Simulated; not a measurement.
## Lattice constant a of Hf (Im-3m, No. 229; start mp-100; high-temperature phase) at several levels of theory

No measured value is used here.

```csv
level (code),value (Å)
PBE,?
PBEsol,3.490
r²SCAN,3.539
```

Q: Fill in the missing entries.

A: 
- PBE, value (Å): 3.545

Density-functional levels without +SOC have no spin–orbit coupling. PBE, PBEsol, r²SCAN: the relaxation could not lower the start's symmetry, so the cell can be a saddle point above a distorted one. Cutoffs differ between the levels. The program's density-functional and Hartree–Fock values are scalar-relativistic unless marked +SOC, with PAW data made under PBE.

A start named mp-… is a Materials Project structure, which can be a computed phase never made.
